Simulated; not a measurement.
## HfN, response to strain

Start from HfN in the rock salt structure (space group Fm-3m, No. 225; a = 4.548 Å; relaxed with 0.1 eV smearing). Axes: x, y, z lie along the cube axes.

Strains are applied to the cell and any free atomic positions relax; under biaxial strain the out-of-plane vector relaxes too.

Method: PBE (PAW, scalar-relativistic without spin-orbit coupling).

Notes on the quantities. in-plane stress: mean in-plane stress (compression positive); energy relative to the base: free energy F.

| case | in-plane stress | volume per atom | energy relative to the base |
|---|---|---|---|
| base | – | 11.76 Å³ | 0 meV/atom |
| biaxial strain −3.00 %, plane normal [001], relaxed out of plane | +23.3 GPa | 11.20 Å³ | +47 meV/atom |
| biaxial strain −2.50 %, plane normal [001], relaxed out of plane | +18.8 GPa | 11.29 Å³ | +32 meV/atom |
| biaxial strain −1.50 %, plane normal [001], relaxed out of plane | +10.5 GPa | 11.48 Å³ | +11 meV/atom |
| biaxial strain −0.50 %, plane normal [001], relaxed out of plane | +3.3 GPa | 11.67 Å³ | +1.2 meV/atom |
| biaxial strain +1.00 %, plane normal [001], relaxed out of plane | -6.0 GPa | 11.95 Å³ | +4.5 meV/atom |
| biaxial strain +1.50 %, plane normal [001], relaxed out of plane | -8.7 GPa | 12.05 Å³ | +9.9 meV/atom |
| biaxial strain +2.00 %, plane normal [001], relaxed out of plane | -11.2 GPa | 12.14 Å³ | +17 meV/atom |
| biaxial strain +2.50 %, plane normal [001], relaxed out of plane | [?] | [?] | [?] |
| biaxial strain +3.00 %, plane normal [001], relaxed out of plane | -15.7 GPa | 12.34 Å³ | +38 meV/atom |

**Question.** Complete the table.

**Answer.** 
- biaxial strain +2.50 %, plane normal [001], relaxed out of plane, in-plane stress: -13.6 GPa
- biaxial strain +2.50 %, plane normal [001], relaxed out of plane, volume per atom: 12.24 Å³
- biaxial strain +2.50 %, plane normal [001], relaxed out of plane, energy relative to the base: +27 meV/atom

Whether these cells are dynamically stable was not tested. All final runs are without spin polarisation. An odd electron count without spin: HfN.
